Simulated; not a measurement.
Cubic perovskite TlCdF3 was calculated with BLYP (PAW).

Numerical settings: plane-wave cutoff 520 eV, 8×8×8 k mesh, Fermi–Dirac smearing 0.01 eV, scalar-relativistic PAW data made under PBE.

Cell (relaxed at this level):

Space group Pm-3m (No. 221); a = b = c = 4.540 Å, α = β = γ = 90.00°

```tsv
atom	site	symmetry	x	y	z
Tl	1a	m-3m	0.0000	0.0000	0.0000
Cd	1b	m-3m	0.5000	0.5000	0.5000
F	3c	4/mm.m	0.0000	0.5000	0.5000
```

Predict the band gap, Γ–Γ gap, bulk modulus and pressure derivative B′ of the bulk modulus.


band gap: 3.94 eV
Γ–Γ gap: 5.58 eV
bulk modulus: 52.9 GPa
pressure derivative B′ of the bulk modulus: 4.9

Note: the volume lies 10 % above that of the published cell.

Spin–orbit coupling is not included; with these elements it can move the gap by several tenths of an eV or more.

Computed values are for the static lattice.

Cost on a shared machine: very roughly 80 core-seconds.
